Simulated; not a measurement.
Electronic density of states of amorphous Ge$_{20}$S$_{40}$N$_{3}$, density 2.95 g/cm³, on a 2×2×2 Γ-centred mesh with a Gaussian width of 0.1 eV; energies count from the Fermi level, whose place inside the gap is arbitrary. Cell and mesh are small, so fine structure isn't converged. Method: PBE-D3(BJ), scalar-relativistic without spin-orbit coupling (plane waves to 420 eV, PAW). Sampling: a 2×2×2 Γ-centred mesh; Fermi-Dirac width 0.05 eV; collinear spin, started from a total moment of 1 μB (at the end a net moment of 0.9 μB). In the spin-polarised cell the level spacing at the Fermi energy can part levels of unlike spin. At PBE the levels at both edges of the gap are localised (band-tail or defect states), and the nearest spread-out levels lie 1.1 eV apart at the zone centre. The spacing at the Fermi energy is a value of this cell and mesh.

A CHGNet melt-quench gave the starting glass, which DFT then relaxed. N atoms were pushed apart under 1.9 Å during the dynamics, to hinder bonds among them. The hot cell started wider than the set density and was brought back towards it in steps. It is the lowest in DFT energy of 3 quenches. It is a model cell: composition and starting density were chosen by hand, and all elements were melted together. The geometry includes D3(BJ) dispersion. Its density started from a set value of 2.75 and ended at 2.95 g/cm³. Cooling (nominally 190 K/ps over its main leg) ran many orders faster than in experiment, which tends to leave more defects and strain. A cell of this size samples the disorder only roughly. Volume and shape were free in the relaxation.

```json
[
 {"E - EF (eV)": "-12.00", "states/(eV atom)": "0.19"},
 {"E - EF (eV)": "-11.90", "states/(eV atom)": "0.14"},
 {"E - EF (eV)": "-11.80", "states/(eV atom)": "0.17"},
 {"E - EF (eV)": "-11.70", "states/(eV atom)": "0.19"},
 {"E - EF (eV)": "-11.60", "states/(eV atom)": "0.23"},
 {"E - EF (eV)": "-11.50", "states/(eV atom)": "0.18"},
 {"E - EF (eV)": "-11.40", "states/(eV atom)": "0.22"},
 {"E - EF (eV)": "-11.30", "states/(eV atom)": "0.52"},
 {"E - EF (eV)": "-11.20", "states/(eV atom)": "0.52"},
 {"E - EF (eV)": "-11.10", "states/(eV atom)": "0.26"},
 {"E - EF (eV)": "-11.00", "states/(eV atom)": "0.09"},
 {"E - EF (eV)": "-10.90", "states/(eV atom)": "0.01"},
 {"E - EF (eV)": "-10.80", "states/(eV atom)": "0.03"},
 {"E - EF (eV)": "-10.70", "states/(eV atom)": "0.13"},
 {"E - EF (eV)": "-10.60", "states/(eV atom)": "0.13"},
 {"E - EF (eV)": "-10.50", "states/(eV atom)": "0.02"},
 {"E - EF (eV)": "-10.40", "states/(eV atom)": "0.00"},
 {"E - EF (eV)": "-10.30", "states/(eV atom)": "0.00"},
 {"E - EF (eV)": "-10.20", "states/(eV atom)": "0.00"},
 {"E - EF (eV)": "-10.10", "states/(eV atom)": "0.00"},
 {"E - EF (eV)": "-10.00", "states/(eV atom)": "0.00"},
 {"E - EF (eV)": "-9.90", "states/(eV atom)": "0.00"},
 {"E - EF (eV)": "-9.80", "states/(eV atom)": "0.00"},
 {"E - EF (eV)": "-9.70", "states/(eV atom)": "0.00"},
 {"E - EF (eV)": "-9.60", "states/(eV atom)": "0.00"},
 {"E - EF (eV)": "-9.50", "states/(eV atom)": "0.02"},
 {"E - EF (eV)": "-9.40", "states/(eV atom)": "0.11"},
 {"E - EF (eV)": "-9.30", "states/(eV atom)": "0.15"},
 {"E - EF (eV)": "-9.20", "states/(eV atom)": "0.05"},
 {"E - EF (eV)": "-9.10", "states/(eV atom)": "0.10"},
 {"E - EF (eV)": "-9.00", "states/(eV atom)": "0.22"},
 {"E - EF (eV)": "-8.90", "states/(eV atom)": "0.26"},
 {"E - EF (eV)": "-8.80", "states/(eV atom)": "0.32"},
 {"E - EF (eV)": "-8.70", "states/(eV atom)": "0.28"},
 {"E - EF (eV)": "-8.60", "states/(eV atom)": "0.20"},
 {"E - EF (eV)": "-8.50", "states/(eV atom)": "0.19"},
 {"E - EF (eV)": "-8.40", "states/(eV atom)": "0.26"},
 {"E - EF (eV)": "-8.30", "states/(eV atom)": "0.36"},
 {"E - EF (eV)": "-8.20", "states/(eV atom)": "0.28"},
 {"E - EF (eV)": "-8.10", "states/(eV atom)": "0.21"},
 {"E - EF (eV)": "-8.00", "states/(eV atom)": "0.28"},
 {"E - EF (eV)": "-7.90", "states/(eV atom)": "0.34"},
 {"E - EF (eV)": "-7.80", "states/(eV atom)": "0.34"},
 {"E - EF (eV)": "-7.70", "states/(eV atom)": "0.29"},
 {"E - EF (eV)": "-7.60", "states/(eV atom)": "0.26"},
 {"E - EF (eV)": "-7.50", "states/(eV atom)": "0.23"},
 {"E - EF (eV)": "-7.40", "states/(eV atom)": "0.15"},
 {"E - EF (eV)": "-7.30", "states/(eV atom)": "0.16"},
 {"E - EF (eV)": "-7.20", "states/(eV atom)": "0.20"},
 {"E - EF (eV)": "-7.10", "states/(eV atom)": "0.26"},
 {"E - EF (eV)": "-7.00", "states/(eV atom)": "0.19"},
 {"E - EF (eV)": "-6.90", "states/(eV atom)": "0.13"},
 {"E - EF (eV)": "-6.80", "states/(eV atom)": "0.13"},
 {"E - EF (eV)": "-6.70", "states/(eV atom)": "0.06"},
 {"E - EF (eV)": "-6.60", "states/(eV atom)": "0.01"},
 {"E - EF (eV)": "-6.50", "states/(eV atom)": "0.01"},
 {"E - EF (eV)": "-6.40", "states/(eV atom)": "0.06"},
 {"E - EF (eV)": "-6.30", "states/(eV atom)": "0.20"},
 {"E - EF (eV)": "-6.20", "states/(eV atom)": "0.26"},
 {"E - EF (eV)": "-6.10", "states/(eV atom)": "0.25"},
 {"E - EF (eV)": "-6.00", "states/(eV atom)": "0.28"},
 {"E - EF (eV)": "-5.90", "states/(eV atom)": "0.31"},
 {"E - EF (eV)": "-5.80", "states/(eV atom)": "0.33"},
 {"E - EF (eV)": "-5.70", "states/(eV atom)": "0.36"},
 {"E - EF (eV)": "-5.60", "states/(eV atom)": "0.40"},
 {"E - EF (eV)": "-5.50", "states/(eV atom)": "0.49"},
 {"E - EF (eV)": "-5.40", "states/(eV atom)": "0.55"},
 {"E - EF (eV)": "-5.30", "states/(eV atom)": "0.58"},
 {"E - EF (eV)": "-5.20", "states/(eV atom)": "0.55"},
 {"E - EF (eV)": "-5.10", "states/(eV atom)": "0.53"},
 {"E - EF (eV)": "-5.00", "states/(eV atom)": "0.57"},
 {"E - EF (eV)": "-4.90", "states/(eV atom)": "0.57"},
 {"E - EF (eV)": "-4.80", "states/(eV atom)": "0.59"},
 {"E - EF (eV)": "-4.70", "states/(eV atom)": "0.60"},
 {"E - EF (eV)": "-4.60", "states/(eV atom)": "0.63"},
 {"E - EF (eV)": "-4.50", "states/(eV atom)": "0.61"},
 {"E - EF (eV)": "-4.40", "states/(eV atom)": "0.57"},
 {"E - EF (eV)": "-4.30", "states/(eV atom)": "0.59"},
 {"E - EF (eV)": "-4.20", "states/(eV atom)": "0.64"},
 {"E - EF (eV)": "-4.10", "states/(eV atom)": "0.67"},
 {"E - EF (eV)": "-4.00", "states/(eV atom)": "0.70"},
 {"E - EF (eV)": "-3.90", "states/(eV atom)": "0.69"},
 {"E - EF (eV)": "-3.80", "states/(eV atom)": "0.71"},
 {"E - EF (eV)": "-3.70", "states/(eV atom)": "0.70"},
 {"E - EF (eV)": "-3.60", "states/(eV atom)": "0.68"},
 {"E - EF (eV)": "-3.50", "states/(eV atom)": "0.64"},
 {"E - EF (eV)": "-3.40", "states/(eV atom)": "0.61"},
 {"E - EF (eV)": "-3.30", "states/(eV atom)": "0.55"},
 {"E - EF (eV)": "-3.20", "states/(eV atom)": "0.50"},
 {"E - EF (eV)": "-3.10", "states/(eV atom)": "0.42"},
 {"E - EF (eV)": "-3.00", "states/(eV atom)": "0.34"},
 {"E - EF (eV)": "-2.90", "states/(eV atom)": "0.34"},
 {"E - EF (eV)": "-2.80", "states/(eV atom)": "0.45"},
 {"E - EF (eV)": "-2.70", "states/(eV atom)": "0.52"},
 {"E - EF (eV)": "-2.60", "states/(eV atom)": "0.58"},
 {"E - EF (eV)": "-2.50", "states/(eV atom)": "0.59"},
 {"E - EF (eV)": "-2.40", "states/(eV atom)": "0.62"},
 {"E - EF (eV)": "-2.30", "states/(eV atom)": "0.66"},
 {"E - EF (eV)": "-2.20", "states/(eV atom)": "0.67"},
 {"E - EF (eV)": "-2.10", "states/(eV atom)": "0.68"},
 {"E - EF (eV)": "-2.00", "states/(eV atom)": "0.66"},
 {"E - EF (eV)": "-1.90", "states/(eV atom)": "0.71"},
 {"E - EF (eV)": "-1.80", "states/(eV atom)": "0.75"},
 {"E - EF (eV)": "-1.70", "states/(eV atom)": "0.73"},
 {"E - EF (eV)": "-1.60", "states/(eV atom)": "0.69"},
 {"E - EF (eV)": "-1.50", "states/(eV atom)": "0.72"},
 {"E - EF (eV)": "-1.40", "states/(eV atom)": "0.73"},
 {"E - EF (eV)": "-1.30", "states/(eV atom)": "0.73"},
 {"E - EF (eV)": "-1.20", "states/(eV atom)": "0.68"},
 {"E - EF (eV)": "-1.10", "states/(eV atom)": "0.61"},
 {"E - EF (eV)": "-1.00", "states/(eV atom)": "0.56"},
 {"E - EF (eV)": "-0.90", "states/(eV atom)": "0.49"},
 {"E - EF (eV)": "-0.80", "states/(eV atom)": "0.50"},
 {"E - EF (eV)": "-0.70", "states/(eV atom)": "0.54"},
 {"E - EF (eV)": "-0.60", "states/(eV atom)": "0.52"},
 {"E - EF (eV)": "-0.50", "states/(eV atom)": "0.36"},
 {"E - EF (eV)": "-0.40", "states/(eV atom)": "0.25"},
 {"E - EF (eV)": "-0.30", "states/(eV atom)": "0.22"},
 {"E - EF (eV)": "-0.20", "states/(eV atom)": "0.14"},
 {"E - EF (eV)": "-0.10", "states/(eV atom)": "0.07"},
 {"E - EF (eV)": "0.00", "states/(eV atom)": "0.03"},
 {"E - EF (eV)": "0.10", "states/(eV atom)": "0.07"},
 {"E - EF (eV)": "0.20", "states/(eV atom)": "0.06"},
 {"E - EF (eV)": "0.30", "states/(eV atom)": "0.01"},
 {"E - EF (eV)": "0.40", "states/(eV atom)": "0.00"},
 {"E - EF (eV)": "0.50", "states/(eV atom)": "0.02"},
 {"E - EF (eV)": "0.60", "states/(eV atom)": "0.08"},
 {"E - EF (eV)": "0.70", "states/(eV atom)": "0.12"},
 {"E - EF (eV)": "0.80", "states/(eV atom)": "0.11"},
 {"E - EF (eV)": "0.90", "states/(eV atom)": "0.14"},
 {"E - EF (eV)": "1.00", "states/(eV atom)": "0.24"},
 {"E - EF (eV)": "1.10", "states/(eV atom)": "0.22"},
 {"E - EF (eV)": "1.20", "states/(eV atom)": "0.19"},
 {"E - EF (eV)": "1.30", "states/(eV atom)": "0.23"},
 {"E - EF (eV)": "1.40", "states/(eV atom)": "0.33"},
 {"E - EF (eV)": "1.50", "states/(eV atom)": "0.41"},
 {"E - EF (eV)": "1.60", "states/(eV atom)": "0.47"},
 {"E - EF (eV)": "1.70", "states/(eV atom)": "0.59"},
 {"E - EF (eV)": "1.80", "states/(eV atom)": "0.63"},
 {"E - EF (eV)": "1.90", "states/(eV atom)": "0.53"},
 {"E - EF (eV)": "2.00", "states/(eV atom)": "0.49"},
 {"E - EF (eV)": "2.10", "states/(eV atom)": "0.53"},
 {"E - EF (eV)": "2.20", "states/(eV atom)": "0.52"},
 {"E - EF (eV)": "2.30", "states/(eV atom)": "0.47"},
 {"E - EF (eV)": "2.40", "states/(eV atom)": "0.40"},
 {"E - EF (eV)": "2.50", "states/(eV atom)": "0.42"},
 {"E - EF (eV)": "2.60", "states/(eV atom)": "0.47"},
 {"E - EF (eV)": "2.70", "states/(eV atom)": "0.48"},
 {"E - EF (eV)": "2.80", "states/(eV atom)": "0.46"},
 {"E - EF (eV)": "2.90", "states/(eV atom)": "0.49"},
 {"E - EF (eV)": "3.00", "states/(eV atom)": "0.56"},
 {"E - EF (eV)": "3.10", "states/(eV atom)": "0.62"},
 {"E - EF (eV)": "3.20", "states/(eV atom)": "0.63"},
 {"E - EF (eV)": "3.30", "states/(eV atom)": "0.61"},
 {"E - EF (eV)": "3.40", "states/(eV atom)": "0.61"},
 {"E - EF (eV)": "3.50", "states/(eV atom)": "0.59"}
]
```

The level spacing at the Fermi energy on this mesh is 0.21 eV; the broadening fills part of it in the curve.
